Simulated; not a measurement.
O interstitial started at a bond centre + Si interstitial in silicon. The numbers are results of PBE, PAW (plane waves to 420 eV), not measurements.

Input file:

Input:
```yaml
crystal:
  lattice:
    - [10.94, 0.0, 0.0]
    - [0.0, 10.94, 0.0]
    - [0.0, 0.0, 10.94]
  atoms:
    - { symbol: Si, position: [-0.0254517716, -0.0272213238, -0.0093532149] }
    - { symbol: Si, position: [0.0053751366, 0.26421762, 0.2616836377] }
    - { symbol: Si, position: [0.1404465531, 0.1408821037, 0.1535747794] }
    - { symbol: Si, position: [0.1279392633, 0.3841314283, 0.3826100102] }
    - { symbol: Si, position: [0.262130704, -0.0002030721, 0.2594271618] }
    - { symbol: Si, position: [0.2546967991, 0.2539214241, 0.0078943407] }
    - { symbol: Si, position: [0.3846219727, 0.1268844229, 0.3827309153] }
    - { symbol: Si, position: [0.3787673196, 0.3772672253, 0.1290975873] }
    - { symbol: Si, position: [0.0002453456, -0.0013818973, 0.4965453298] }
    - { symbol: Si, position: [-0.0011793031, 0.2539037076, 0.742939727] }
    - { symbol: Si, position: [0.1293562693, 0.1256471852, 0.6175484221] }
    - { symbol: Si, position: [0.1260275109, 0.3770898624, 0.8714970823] }
    - { symbol: Si, position: [0.2556336957, -0.0003058079, 0.7403804501] }
    - { symbol: Si, position: [0.2540586163, 0.2530827461, 0.4999711086] }
    - { symbol: Si, position: [0.3765910777, 0.1220130363, 0.8750601655] }
    - { symbol: Si, position: [0.378233441, 0.3764556772, 0.6264014221] }
    - { symbol: Si, position: [-0.0001950385, 0.5003984611, -0.0011544466] }
    - { symbol: Si, position: [0.000242097, 0.7503652145, 0.2475445352] }
    - { symbol: Si, position: [0.125634281, 0.6248648075, 0.1233141061] }
    - { symbol: Si, position: [0.1263271697, 0.8751523576, 0.3727015142] }
    - { symbol: Si, position: [0.2505493409, 0.5032044419, 0.2505910327] }
    - { symbol: Si, position: [0.2501455743, 0.7529229278, 0.0035999572] }
    - { symbol: Si, position: [0.3766200478, 0.6261149242, 0.3752876536] }
    - { symbol: Si, position: [0.3766551718, 0.8773479725, 0.1260763158] }
    - { symbol: Si, position: [0.0002317901, 0.5056858619, 0.5027766767] }
    - { symbol: Si, position: [-0.0020429052, 0.7478298865, 0.7471132425] }
    - { symbol: Si, position: [0.1255941403, 0.625583929, 0.6275857537] }
    - { symbol: Si, position: [0.124487648, 0.8717388222, 0.8718157055] }
    - { symbol: Si, position: [0.2515464032, 0.5008871384, 0.7499609625] }
    - { symbol: Si, position: [0.2482740478, 0.7484706324, 0.4987014079] }
    - { symbol: Si, position: [0.3758725113, 0.6254282005, 0.8767431863] }
    - { symbol: Si, position: [0.3807425641, 0.8683192314, 0.6191505684] }
    - { symbol: Si, position: [0.5014905979, -0.0013761461, -0.0007420154] }
    - { symbol: Si, position: [0.5043121101, 0.249490016, 0.2502806711] }
    - { symbol: Si, position: [0.6265328562, 0.1247366645, 0.1227137182] }
    - { symbol: Si, position: [0.6276840696, 0.3752513534, 0.3752090563] }
    - { symbol: Si, position: [0.7509347038, -0.0010681741, 0.2472509127] }
    - { symbol: Si, position: [0.7528168505, 0.2505656795, 0.0003576084] }
    - { symbol: Si, position: [0.8761851188, 0.1257854642, 0.3730179798] }
    - { symbol: Si, position: [0.8777634955, 0.3751127666, 0.1256365299] }
    - { symbol: Si, position: [0.5064186395, -0.0011581526, 0.5024338612] }
    - { symbol: Si, position: [0.50208511, 0.2512015536, 0.7502175547] }
    - { symbol: Si, position: [0.6266372741, 0.124929497, 0.6267467393] }
    - { symbol: Si, position: [0.6260472848, 0.3746341939, 0.8761589857] }
    - { symbol: Si, position: [0.7497619492, -0.0032637393, 0.747098183] }
    - { symbol: Si, position: [0.7494108256, 0.2472249875, 0.497717157] }
    - { symbol: Si, position: [0.8723239292, 0.1218550697, 0.8679451141] }
    - { symbol: Si, position: [0.8690914915, 0.3801655427, 0.6185425776] }
    - { symbol: Si, position: [0.4993078942, 0.4976997798, 0.0004146811] }
    - { symbol: Si, position: [0.5006661406, 0.7506928121, 0.2494119247] }
    - { symbol: Si, position: [0.6203236258, 0.6197185012, 0.1274262392] }
    - { symbol: Si, position: [0.626847007, 0.8756120498, 0.3734362416] }
    - { symbol: Si, position: [0.7513565451, 0.499748975, 0.2497153218] }
    - { symbol: Si, position: [0.7398898346, 0.7389319145, -0.0029135914] }
    - { symbol: Si, position: [0.8768591234, 0.6266045597, 0.3735991424] }
    - { symbol: Si, position: [0.8564924549, 0.858404584, 0.1265006742] }
    - { symbol: Si, position: [0.5011084071, 0.5006990175, 0.4986574742] }
    - { symbol: Si, position: [0.5007682274, 0.7471033965, 0.7496856891] }
    - { symbol: Si, position: [0.626410768, 0.6246393457, 0.6233969131] }
    - { symbol: Si, position: [0.6243966576, 0.8730606503, 0.8731979097] }
    - { symbol: Si, position: [0.7478871269, 0.5002812448, 0.7495524528] }
    - { symbol: Si, position: [0.7505605261, 0.7494503886, 0.4982938089] }
    - { symbol: Si, position: [0.874423876, 0.6234765944, 0.8734922936] }
    - { symbol: Si, position: [0.8754858894, 0.8744501838, 0.6218781846] }
    - { symbol: O, position: [0.0355413041, 0.0379086113, 0.1116427131] }
    - { symbol: Si, position: [0.1196783378, 0.1178106804, -0.1217471398] }
  host:
    repeats: [2, 2, 2]
    atoms:
      - { symbol: Si, position: [0.0, 0.0, 0.0] }
      - { symbol: Si, position: [0.0, 0.5, 0.5] }
      - { symbol: Si, position: [0.25, 0.25, 0.25] }
      - { symbol: Si, position: [0.25, 0.75, 0.75] }
      - { symbol: Si, position: [0.5, 0.0, 0.5] }
      - { symbol: Si, position: [0.5, 0.5, 0.0] }
      - { symbol: Si, position: [0.75, 0.25, 0.75] }
      - { symbol: Si, position: [0.75, 0.75, 0.25] }
basis:
  ecutwfc: 420
  ecutrho_ratio: 4
  xc_grid: 2
kpoints:
  mp_grid: { grid: [2, 2, 2], shift: [0.5, 0.5, 0.5] }
hamiltonian:
  xc: pbe
  dispersion: none
  pseudopotentials: { kind: paw }
total_charge: 2
scf:
  n_extra_bands: 10
  occupations: { method: fermi_dirac, width: 0.01 }
relax:
  f_tol: 0.02
  max_steps: 90
checkpoint:
  write: qp2m0.run
  write_every: 1000
output:
  forces: true
  charged_corrections:
    epsilon: 12.981
    static_epsilon: 12.981
    defect_position: [0.101535, 0.080775, 0.97394]
```

Log, shortened and rounded:

```
Relaxation: its limit of steps is 90 (relax.max_steps)
WARN dft: RAYON_NUM_THREADS=4 ignored (pool sized by the plan → 4); use --threads N
Pseudopotentials: kind: paw
Pseudopotential: Si, paw, valence charge 4
Pseudopotential: O, paw, valence charge 6
Functional definition: PBE
Crystal: 66 atoms, lattice volume = 1309.339 Å³
Basis set: ecut = 420 eV, 25677 PW (Γ), exchange–correlation on 150×150×150 points (8 copies of the dense FFT grid, shifted against one another)
Bands: 142, of which v1, the nominal top of the filled ones, is band 132 counted from 1 (131 counted from 0)
Symmetry: 1 space group operations
Space group: P1 (ITA 1), of the structure as read, at distance tolerance 1.1e-4 Å
k-points: 4 of 8 (time reversal used)
Initial density: superposition of atomic densities (neutral atoms scaled as one to the charged cell's electrons …
Initial wavefunctions: pseudopotential atomic-orbital guess
Eigensolver: davidson
Functional: x = pbe(κ = 0.804, μ = 0.219515), c = pbe(β = 0.066725)
SCF iter   1: F=—  HF=-41905.060024 eV  |F-HF|=—  |Δ(HF+E_count)|=         —  Δρ=4.31e-3  dr2=5.77e-1  ethr=1.77e-3  ⟨swp⟩=7.8  Hψ=3083  notcnv=0  defer=1
all-band conjugate gradients solve this SCF's bands
preconditioner: auto → Resta (q_TF=auto, 2.089 Å⁻¹)
SCF iter   2: F=—  HF=-41904.967294 eV  |F-HF|=—  |Δ(HF+E_count)|=   9.27e-2  Δρ=1.97e-3  dr2=6.45e-2  ethr=2.18e-4  ⟨swp⟩=3.0  Hψ=1292  notcnv=0  defer=10
SCF iter   3: F=—  HF=-41904.956953 eV  |F-HF|=—  |Δ(HF+E_count)|=   1.03e-2  Δρ=8.00e-4  dr2=1.65e-2  ethr=2.44e-5  ⟨swp⟩=3.0  Hψ=1146  notcnv=0  defer=10
SCF iter   4: F=—  HF=-41904.954320 eV  |F-HF|=—  |Δ(HF+E_count)|=   2.63e-3  Δρ=2.88e-4  dr2=1.25e-3  ethr=6.25e-6  ⟨swp⟩=3.0  Hψ=1142  notcnv=0  defer=10
SCF iter   5: F=—  HF=-41904.953718 eV  |F-HF|=—  |Δ(HF+E_count)|=   6.03e-4  Δρ=6.68e-5  dr2=8.03e-5  ethr=4.75e-7  ⟨swp⟩=2.0  Hψ=1084  notcnv=0  defer=10
SCF iter   6: F=-41904.953778 eV  HF=-41904.953775 eV  |F-HF|=2.83e-6  |Δ(HF+E_count)|=   5.75e-5  Δρ=1.71e-5  dr2=7.35e-6  ethr=3.79e-9  ⟨swp⟩=5.0  Hψ=2197  notcnv=0
SCF 1 converged in 6 iterations: F = -41904.953778 eV  dr2 = 7.35e-6
relax step   1: F+E_penalty+E_count = -41904.95377812 eV  Δ(F+E_penalty+E_count) = +0.000e0 eV  max|allowed force component| = 6.639e-1 eV/Å  Δτ_max = 0.0000 Å  (6 SCF iters, dr2 threshold 1.00e-5 eV, accepted)
relax step   2: F+E_penalty+E_count = -41905.09955359 eV  Δ(F+E_penalty+E_count) = -1.458e-1 eV  max|allowed force component| = 2.599e-1 eV/Å  Δτ_max = 0.0479 Å  (5 SCF iters, dr2 threshold 2.75e-5 eV, accepted)
relax step   3: F+E_penalty+E_count = -41905.11993212 eV  Δ(F+E_penalty+E_count) = -2.038e-2 eV  max|allowed force component| = 2.654e-1 eV/Å  Δτ_max = 0.1064 Å  (6 SCF iters, dr2 threshold 4.22e-6 eV, accepted)
relax step   4: F+E_penalty+E_count = -41905.12794833 eV  Δ(F+E_penalty+E_count) = -8.016e-3 eV  max|allowed force component| = 4.081e-2 eV/Å  Δτ_max = 0.0339 Å  (5 SCF iters, dr2 threshold 1.08e-5 eV, accepted)
relax step   5: F+E_penalty+E_count = -41905.12888427 eV  Δ(F+E_penalty+E_count) = -9.359e-4 eV  max|allowed force component| = 2.652e-2 eV/Å  Δτ_max = 0.0069 Å  (6 SCF iters, accepted)
relax step   6: F+E_penalty+E_count = -41905.12908198 eV  Δ(F+E_penalty+E_count) = -1.977e-4 eV  max|allowed force component| = 8.000e-3 eV/Å  Δτ_max = 0.0069 Å  (6 SCF iters, accepted)
NSCF: frozen V_eff on 4 k-points
the band table was solved once a step of the walk had ended and its energy, with any forces and stress, was formed, with the checks that follow a solve (2662 …
SCF converged after 6 iterations
Free energy (F): -41905.129082 eV
Harris-Foulkes:  -41905.129082 eV  (|F-HF|=3.75e-9)
Internal energy: -41905.129082 eV  (E = F + TS)
E sigma→0 (E₀):  -41905.129082 eV
Fermi energy:    6.321284 eV
--- Per-component energies (eV) ---
  E_band       = 268.564891
  E_kinetic    = 2774.136348
  E_local      = -2492.044898  (includes V_loc(G=0)·N_el)
  E_nonlocal   = 1726.031124
  E_hartree    = 780.976055
  E_xc         = -3641.306679
  E_vxc        = -3106.833319  (∫ρ·V_xc dr)
  E_paw        = -33486.423972  (= ΣΔE_a)
  E_vpaw       = -194.679203  (= ΣTr[D̂ρ^β])
  E_aug_tail   = 0.002922  (compensation charges beyond the density's cutoff)
  E_ewald      = -7566.499983
  E_smearing   = -0.000000  (= −TS)
  E_closure    = -0.000000  (closes the sum)
  E_deformation_potential = 25.135947  (in the stress; not in F)
  Σ components = -41905.129082   (vs F -41905.129082, Δ=0.00e0)
  [band-id]    e_kinetic+e_local+e_nonlocal+2·e_hartree+e_vxc+e_vpaw+e_augmentation_tail = 268.565084   (vs E_band 268.564891, Δ=1.93e-4)
--- Forces (eV/Å), atoms counted from 1 ---
  atom   1  Si     0.00740114     0.00799939    -0.00225521
  atom   2  Si    -0.00192650    -0.00050345     0.00159076
  atom   3  Si     0.00333479     0.00465971    -0.00411142
  atom   4  Si     0.00146112    -0.00106082    -0.00228869
  atom   5  Si    -0.00039439    -0.00183898     0.00119562
  atom   6  Si    -0.00070886    -0.00067269     0.00593133
  atom   7  Si    -0.00055303     0.00172307    -0.00238966
  atom   8  Si    -0.00129157    -0.00174547    -0.00144002
  atom   9  Si     0.00145113     0.00184398    -0.00070494
  atom  10  Si     0.00243993    -0.00058214     0.00111880
  atom  11  Si    -0.00331763    -0.00323310     0.00461708
  atom  12  Si    -0.00231864    -0.00128342     0.00188639
  atom  13  Si    -0.00065393     0.00285167     0.00211127
  atom  14  Si    -0.00023229     0.00024590     0.00047581
  atom  15  Si    -0.00188222    -0.00186611     0.00170530
  atom  16  Si     0.00126810     0.00173888     0.00029402
  atom  17  Si    -0.00051833    -0.00095067    -0.00019039
  atom  18  Si     0.00035279    -0.00145830     0.00027412
  atom  19  Si     0.00103931    -0.00429346    -0.00055417
  atom  20  Si     0.00006969     0.00200293    -0.00186527
  atom  21  Si     0.00068732     0.00067078     0.00020718
  atom  22  Si     0.00116971    -0.00213725    -0.00058674
  atom  23  Si    -0.00101786     0.00007159     0.00100737
  atom  24  Si    -0.00141706     0.00106665     0.00016518
  atom  25  Si    -0.00057947     0.00115126     0.00195824
  atom  26  Si     0.00006449    -0.00121151     0.00059319
  atom  27  Si     0.00057397     0.00042213     0.00046745
  atom  28  Si    -0.00043032     0.00464409    -0.00201251
  atom  29  Si     0.00024343    -0.00112360    -0.00151025
  atom  30  Si     0.00197243    -0.00116380    -0.00248044
  atom  31  Si    -0.00085466     0.00080452    -0.00021714
  atom  32  Si    -0.00110943    -0.00159409     0.00053864
  atom  33  Si    -0.00084974    -0.00038688    -0.00061002
  atom  34  Si     0.00097415     0.00126055     0.00076482
  atom  35  Si    -0.00324909     0.00087744    -0.00037493
  atom  36  Si     0.00032274    -0.00058998     0.00043763
  atom  37  Si     0.00019992     0.00072888    -0.00089215
  atom  38  Si    -0.00167759     0.00072010    -0.00039494
  atom  39  Si     0.00120422     0.00151083    -0.00000842
  atom  40  Si     0.00092179     0.00002172    -0.00028595
  atom  41  Si     0.00089921    -0.00005531     0.00180467
  atom  42  Si    -0.00124883     0.00004465    -0.00126850
  atom  43  Si     0.00146689     0.00044056     0.00085763
  atom  44  Si     0.00048935    -0.00091566    -0.00026178
  atom  45  Si    -0.00244712    -0.00000294     0.00001879
  atom  46  Si    -0.00171149     0.00258428    -0.00221909
  atom  47  Si     0.00546883    -0.00028252    -0.00120123
  atom  48  Si    -0.00182106    -0.00104983    -0.00008777
  atom  49  Si    -0.00021936    -0.00015698     0.00197774
  atom  50  Si    -0.00091617    -0.00209165    -0.00059162
  atom  51  Si     0.00286349     0.00217885     0.00064156
  atom  52  Si     0.00052354    -0.00016374    -0.00132162
  atom  53  Si    -0.00154638    -0.00142053     0.00028928
  atom  54  Si    -0.00449102    -0.00443482     0.00111345
  atom  55  Si    -0.00038462     0.00081623    -0.00273656
  atom  56  Si    -0.00126748    -0.00218544     0.00547601
  atom  57  Si     0.00031856    -0.00070001    -0.00107439
  atom  58  Si     0.00098264     0.00126692     0.00035193
  atom  59  Si    -0.00057775    -0.00109582    -0.00063832
  atom  60  Si    -0.00082989     0.00053544    -0.00074101
  atom  61  Si     0.00103640     0.00168812    -0.00073665
  atom  62  Si     0.00029367    -0.00079163     0.00170638
  atom  63  Si     0.00037918    -0.00054464    -0.00007904
  atom  64  Si    -0.00149174    -0.00072233    -0.00249519
  atom  65  O      0.00438602     0.00064381     0.00434566
  atom  66  Si    -0.00232775    -0.00293238    -0.00527075
  max |Σ_I F_I| component: 2.70e-5 eV/Å
--- Charged-cell corrections in eV (Makov–Payne, q = +2.000 e, ε = 12.981) ---
  F (periodic)     = -41905.129082  (uncorrected; the corrections below are reported, never added to it)
  E_corr1          = +0.575389  (monopole, q²α_M/2εL)
  F Makov-Payne    = -41904.553693  (F + E_corr1; no measured alignment; for a localised charge, not one spread in a band: unchecked)
  no potential alignment in this run, which stands beside a crystal …
--- Band table (eV) ---
--- Relaxed structure (6 steps of the walk, 6 accepted, 0 SCFs on fresh bases) ---
  F+E_penalty+E_count = -41905.12908198 eV   max|allowed force component| = 8.000e-3 eV/Å
  atoms:
    - { symbol: Si, position: [-0.025771, -0.026653, -0.012960] }
    - { symbol: Si, position: [0.003827, 0.262552, 0.261621] }
    - { symbol: Si, position: [0.141697, 0.140793, 0.154365] }
    - { symbol: Si, position: [0.128946, 0.382938, 0.383499] }
    - { symbol: Si, position: [0.263416, 0.002750, 0.261463] }
    - { symbol: Si, position: [0.253237, 0.252233, 0.003573] }
    - { symbol: Si, position: [0.383802, 0.127913, 0.383361] }
    - { symbol: Si, position: [0.377893, 0.376913, 0.130047] }
    - { symbol: Si, position: [-0.000572, -0.001579, 0.498413] }
    - { symbol: Si, position: [-0.005776, 0.257502, 0.743141] }
    - { symbol: Si, position: [0.125760, 0.124765, 0.620731] }
    - { symbol: Si, position: [0.125565, 0.378797, 0.875234] }
    - { symbol: Si, position: [0.258486, -0.006774, 0.743158] }
    - { symbol: Si, position: [0.254928, 0.253920, 0.503376] }
    - { symbol: Si, position: [0.379803, 0.124565, 0.875229] }
    - { symbol: Si, position: [0.378547, 0.377533, 0.628032] }
    - { symbol: Si, position: [-0.000679, 0.501022, 0.001213] }
    - { symbol: Si, position: [4.00928e-05, 0.751075, 0.247492] }
    - { symbol: Si, position: [0.125433, 0.625266, 0.125176] }
    - { symbol: Si, position: [0.126041, 0.877159, 0.372403] }
    - { symbol: Si, position: [0.251098, 0.502356, 0.251508] }
    - { symbol: Si, position: [0.251528, 0.751198, 0.003123] }
    - { symbol: Si, position: [0.376875, 0.625962, 0.375137] }
    - { symbol: Si, position: [0.376602, 0.876853, 0.127249] }
    - { symbol: Si, position: [0.000844, 0.506002, 0.501289] }
    - { symbol: Si, position: [-0.002642, 0.747225, 0.747033] }
    - { symbol: Si, position: [0.125851, 0.626238, 0.625969] }
    - { symbol: Si, position: [0.126299, 0.867628, 0.869691] }
    - { symbol: Si, position: [0.251563, 0.502071, 0.750054] }
    - { symbol: Si, position: [0.247837, 0.748896, 0.496736] }
    - { symbol: Si, position: [0.374903, 0.625551, 0.877140] }
    - { symbol: Si, position: [0.381508, 0.868357, 0.616398] }
    - { symbol: Si, position: [0.502032, -0.001687, 0.001194] }
    - { symbol: Si, position: [0.503323, 0.250092, 0.251483] }
    - { symbol: Si, position: [0.626249, 0.124440, 0.125155] }
    - { symbol: Si, position: [0.626952, 0.375849, 0.375132] }
    - { symbol: Si, position: [0.752054, -0.000938, 0.247494] }
    - { symbol: Si, position: [0.752241, 0.250487, 0.003106] }
    - { symbol: Si, position: [0.878201, 0.125040, 0.372373] }
    - { symbol: Si, position: [0.877892, 0.375556, 0.127274] }
    - { symbol: Si, position: [0.506899, -0.000134, 0.501203] }
    - { symbol: Si, position: [0.503087, 0.250573, 0.750063] }
    - { symbol: Si, position: [0.627153, 0.124862, 0.625879] }
    - { symbol: Si, position: [0.626577, 0.373894, 0.877168] }
    - { symbol: Si, position: [0.748139, -0.003657, 0.746911] }
    - { symbol: Si, position: [0.749917, 0.246821, 0.496713] }
    - { symbol: Si, position: [0.868539, 0.125274, 0.869514] }
    - { symbol: Si, position: [0.869347, 0.380520, 0.616402] }
    - { symbol: Si, position: [0.498297, 0.497296, 3.24544e-05] }
    - { symbol: Si, position: [0.501075, 0.750309, 0.250266] }
    - { symbol: Si, position: [0.619758, 0.618765, 0.126959] }
    - { symbol: Si, position: [0.627783, 0.875201, 0.373415] }
    - { symbol: Si, position: [0.751299, 0.500049, 0.250243] }
    - { symbol: Si, position: [0.738594, 0.737586, -0.003702] }
    - { symbol: Si, position: [0.876173, 0.626786, 0.373412] }
    - { symbol: Si, position: [0.857756, 0.856775, 0.123448] }
    - { symbol: Si, position: [0.501354, 0.500350, 0.499538] }
    - { symbol: Si, position: [0.500061, 0.747546, 0.749740] }
    - { symbol: Si, position: [0.625817, 0.624816, 0.623949] }
    - { symbol: Si, position: [0.623515, 0.873079, 0.873981] }
    - { symbol: Si, position: [0.748545, 0.499060, 0.749758] }
    - { symbol: Si, position: [0.750374, 0.749388, 0.498494] }
    - { symbol: Si, position: [0.874089, 0.622504, 0.873995] }
    - { symbol: Si, position: [0.874825, 0.873807, 0.623003] }
    - { symbol: O, position: [0.040350, 0.040213, 0.104547] }
    - { symbol: Si, position: [0.120518, 0.119534, -0.131994] }
```
